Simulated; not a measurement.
Time series of an NVE run of Ru (hcp), cell Ru48, started from the crystal, held near 4 GPa [in the run: it stayed crystalline; density 12.28 g/cm³]. All values below come from PBE (plane waves, PAW). Free energies are counted from the first row's. On the run's last frame a denser k-mesh moved the forces by 0.084 eV/Å rms, the static pressure by 0.38 GPa and the free energy by 11 meV/atom, which is about how far such values are converged.

| t (fs) | F − F0 (eV) | E_kin (eV) | P (GPa) |
|---|---|---|---|
| 0.0 | 0.000 | 1.915 | 3.67 |
| 108.0 | 0.170 | 1.746 | 3.87 |
| 216.0 | -0.112 | 2.026 | 3.60 |
| 324.0 | 0.256 | 1.661 | 3.93 |
| 432.0 | 0.048 | 1.867 | 3.68 |
| 540.0 | -0.170 | 2.083 | 3.54 |
| 648.0 | 0.210 | 1.707 | 3.92 |
| 756.0 | 0.122 | 1.795 | 3.79 |
| 864.0 | 0.078 | 1.837 | 3.82 |
| 972.0 | 0.298 | 1.619 | 3.95 |
| 1080.0 | 0.249 | 1.667 | 3.91 |
| 1188.0 | -0.052 | 1.967 | 3.68 |
| 1296.0 | 0.152 | 1.765 | 3.84 |
| 1404.0 | 0.149 | 1.767 | 3.81 |
| 1512.0 | 0.005 | 1.910 | 3.74 |
| 1620.0 | -0.015 | 1.930 | 3.75 |
| 1728.0 | 0.144 | 1.772 | 3.98 |
| 1836.0 | 0.111 | 1.805 | 3.86 |
| 1944.0 | -0.039 | 1.954 | 3.72 |
| 2052.0 | -0.024 | 1.938 | 3.71 |
| 2160.0 | 0.295 | 1.622 | 3.90 |
| 2268.0 | 0.057 | 1.858 | 3.79 |
| 2376.0 | -0.091 | 2.005 | 3.63 |
| 2484.0 | 0.014 | 1.902 | 3.79 |
| 2592.0 | -0.080 | 1.995 | 3.77 |
| 2700.0 | -0.115 | 2.029 | 3.62 |
| 2808.0 | 0.176 | 1.741 | 3.85 |
| 2916.0 | 0.048 | 1.867 | 3.74 |
| 3024.0 | 0.146 | 1.770 | 3.79 |
| 3132.0 | 0.062 | 1.853 | 3.81 |
| 3240.0 | 0.007 | 1.909 | 3.71 |
| 3348.0 | 0.070 | 1.845 | 3.79 |
| 3456.0 | 0.175 | 1.741 | 3.86 |
| 3564.0 | -0.059 | 1.973 | 3.63 |
| 3672.0 | 0.218 | 1.698 | 3.89 |
| 3780.0 | 0.181 | 1.735 | 3.82 |
| 3888.0 | 0.028 | 1.887 | 3.72 |
| 3996.0 | 0.221 | 1.695 | 3.93 |
| 4104.0 | 0.093 | 1.823 | 3.78 |
| 4212.0 | 0.050 | 1.865 | 3.74 |
| 4320.0 | 0.301 | 1.616 | 3.93 |
| 4428.0 | -0.038 | 1.953 | 3.65 |
| 4536.0 | 0.085 | 1.830 | 3.79 |
| 4644.0 | 0.081 | 1.835 | 3.84 |
| 4752.0 | -0.081 | 1.995 | 3.65 |
| 4860.0 | 0.351 | 1.565 | 3.98 |
| 4968.0 | 0.300 | 1.617 | 3.90 |
| 5076.0 | 0.039 | 1.875 | 3.79 |
| 5184.0 | 0.065 | 1.850 | 3.85 |
| 5292.0 | 0.067 | 1.848 | 3.77 |
| 5400.0 | -0.135 | 2.048 | 3.63 |
| 5508.0 | 0.149 | 1.767 | 3.85 |
| 5616.0 | 0.018 | 1.897 | 3.68 |
| 5724.0 | -0.149 | 2.062 | 3.61 |
| 5832.0 | 0.179 | 1.736 | 3.84 |
| 5940.0 | 0.188 | 1.728 | 3.87 |
| 6048.0 | 0.024 | 1.891 | 3.75 |
| 6156.0 | 0.023 | 1.893 | 3.73 |
| 6264.0 | 0.336 | 1.581 | 3.99 |
| 6372.0 | 0.045 | 1.870 | 3.69 |
| 6480.0 | 0.254 | 1.663 | 4.00 |
| 6588.0 | -0.119 | 2.033 | 3.73 |
| 6696.0 | 0.023 | 1.891 | 3.73 |
| 6804.0 | 0.408 | 1.509 | 4.00 |
| 6912.0 | -0.071 | 1.984 | 3.68 |
| 7020.0 | 0.011 | 1.904 | 3.77 |
| 7128.0 | 0.164 | 1.753 | 3.87 |
| 7236.0 | -0.184 | 2.098 | 3.53 |
| 7344.0 | 0.159 | 1.757 | 3.81 |

**Question.** Estimate the mean temperature and pressure of the run and judge its energy conservation.

**Answer.** With 3N − 3 = 141 degrees of freedom, T = 2⟨E_kin⟩/((3N − 3)k_B) = 304 K over all steps; mean pressure 3.78 GPa; F + E_kin drifts by 0.00 meV/atom per ps, negligible against the kinetic energy of 38 meV/atom.
